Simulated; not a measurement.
Consider the following.

```
CELL_PARAMETERS angstrom
     -0.02150     2.93793     2.93793
      2.93793    -0.02150     2.93793
      2.93793     2.93793    -0.02150
ATOMIC_POSITIONS crystal
  In 0.99938 0.99938 0.99938
  P  0.25062 0.25062 0.25062
```

Computed with r2SCAN with spin-orbit coupling, rigid bands (plane waves, PAW). Condition of this run: uniaxial stress along [111] of 1 GPa (compression positive) (the target of the relaxation). Geometry: cell and atoms relaxed with r2SCAN, then loaded as said.

Question: What conductivity effective mass do dilute electrons have at 300 K?

Answer: 0.086 mₑ.

Question: What conductivity effective mass do dilute holes have at 300 K, taken from the conductivity averaged over directions?

Answer: 0.45 mₑ. Under this stress the holes are much lighter along [111] than across it.

Question: And the band gap?

Answer: 1.00 eV at this level; semilocal functionals usually fall short of the measured gap.

Rigid bands, one relaxation time for all states, no polarons.
